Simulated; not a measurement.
The starting structures come from a database of crystals and need not be the phases stable at ambient conditions.

 Where the default PAW files enter, the runs use the earlier of the program's two default sets.

Crystal: CaAlSiH (P3m1, not sure to be the ambient phase, 4 atoms a cell, 17.5 Å³ an atom); planes in its conventional cell.

Calculation: r2SCAN (plane waves, PAW).

No gap correction and no spin-orbit coupling; mid-gap values are interpolated between computed energies. At each energy, κ is the slowest decay found on a mesh of wavevectors in the plane: 12×12 for (001), 8×6 for (100), 6×6 for (111) and 6×4 for (110). Finer meshes could find slower decay, so small differences between planes aren't settled. The largest κ in the gap is the highest of these values over the computed energies.

```json
[
 {"plane": "(001)", "area of the cell (Å²)": "14.9", "mid-gap κ (1/Å)": "0.16", "largest κ in the gap (1/Å)": "0.17"},
 {"plane": "(100)", "area of the cell (Å²)": "19.5", "mid-gap κ (1/Å)": "…", "largest κ in the gap (1/Å)": "…"},
 {"plane": "(111)", "area of the cell (Å²)": "36.8", "mid-gap κ (1/Å)": "…", "largest κ in the gap (1/Å)": "…"},
 {"plane": "(110)", "area of the cell (Å²)": "33.7", "mid-gap κ (1/Å)": "…", "largest κ in the gap (1/Å)": "…"}
]
```

Q: The slowest decay depends on the direction. Supply the withheld values.

A: 
- (100), mid-gap κ (1/Å): 0.11
- (100), largest κ in the gap (1/Å): 0.12
- (111), mid-gap κ (1/Å): 0.11
- (111), largest κ in the gap (1/Å): 0.12
- (110), mid-gap κ (1/Å): 0.10
- (110), largest κ in the gap (1/Å): 0.11
